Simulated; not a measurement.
A computed series for GaP: response to strain

Take GaP in the zinc blende structure (space group F-43m, No. 216) as the base.

```yaml
crystal:
  lattice:
    - [0.00000, 2.75302, 2.75302]
    - [2.75302, 0.00000, 2.75302]
    - [2.75302, 2.75302, 0.00000]
  atoms:
    - { symbol: P, position: [0.75000, 0.75000, 0.75000] }
    - { symbol: Ga, position: [0.00000, 0.00000, 0.00000] }
```

Cartesian axes are those of the cell as printed.

Strains are applied to the cell and any free atomic positions relax; under biaxial strain the out-of-plane vector relaxes too.

Levels (PAW): PBE (420 eV, spin-orbit coupling left out); r2SCAN (500 eV, no SOC); HSE06 (420 eV, without spin-orbit coupling); PBE+SOC (420 eV, spin-orbit coupling included).

Band gaps by level, all at the geometries relaxed with PBE:

```tsv
case	PBE	r2SCAN	HSE06	PBE+SOC
base	1.58 eV	1.89 eV	2.35 eV	1.55 eV
biaxial strain −2.56 %, plane normal [001], relaxed out of plane	1.37 eV	1.61 eV	2.02 eV	1.34 eV
isotropic strain −0.93 %	1.60 eV	1.85 eV	2.26 eV	1.57 eV
isotropic strain +1.35 %	1.25 eV	1.75 eV	2.17 eV	1.23 eV
strain tensor (xx, yy, zz, yz, xz, xy) = (−1.45, −2.11, +0.77, −0.43, −0.86, −0.50) %	1.35 eV	1.59 eV	2.01 eV	1.34 eV
strain tensor (xx, yy, zz, yz, xz, xy) = (+2.16, −1.98, −1.74, +0.76, +0.69, +0.30) %	1.33 eV	1.56 eV	1.98 eV	1.32 eV
```

Single points use the geometry relaxed with PBE. The hybrid gap comes from the SCF mesh plus the semilocal run's edge points and a few special points and is an upper bound. Differences between runs with and without spin-orbit coupling are approximate. No phonon test of stability was made.
